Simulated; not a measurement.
The parent structure is Mg2Si (space group Fm-3m, No. 225; a = 6.364 Å). Axes: x, y, z lie along the cube axes.

(Cell as relaxed with PBE.)

Levels (PAW, earlier PAW set): PBE (420 eV, no SOC); r2SCAN (500 eV, spin-orbit coupling left out).

Each level relaxes its own structure.

| base | PBE | r2SCAN |
|---|---|---|
| volume per atom | 21.48 Å³ | 21.23 Å³ |
| lattice parameter a | 636.4 pm | 634.0 pm |
| band gap | 0.22 eV | 0.45 eV |

Perturbation: uniaxial stress, 5 GPa tension along x; all other stress components relax to zero.

| quantity | PBE | r2SCAN |
|---|---|---|
| valence-band top at Γ (three highest levels, from the VBM) | 0.00, 0.00, -0.26 eV | [?] |
| smallest direct gap | 1.50 eV | [?] |
| valley order (the lowest conduction-band minima on the path, energy above the VBM, named in the base's zone) | X along [010] 0.10 eV; X along [100] 0.33 eV; L along [111] 0.91 eV; Γ 1.52 eV | [?] |
| mean lateral Poisson ratio | 0.15 | [?] |

**Question.** Predict the r2SCAN column.

**Answer.** 
- valence-band top at Γ (three highest levels, from the VBM), r2SCAN: 0.00, 0.00, -0.24 eV
- smallest direct gap, r2SCAN: 2.06 eV
- valley order (the lowest conduction-band minima on the path, energy above the VBM, named in the base's zone), r2SCAN: X along [010] 0.33 eV; X along [100] 0.55 eV; L along [111] 1.43 eV
- mean lateral Poisson ratio, r2SCAN: 0.14

PBE's smallest direct gap lies 0.566 eV below r2SCAN's; they order the valleys differently. Neither level is exact; r2SCAN is the comparison here, not a measurement.

Load acts through the strain it causes; cell and atoms are relaxed under it. Stability under load was not tested beyond the relaxation. A zero or small gap of Mg2Si can be the functional's error rather than a property of the material.
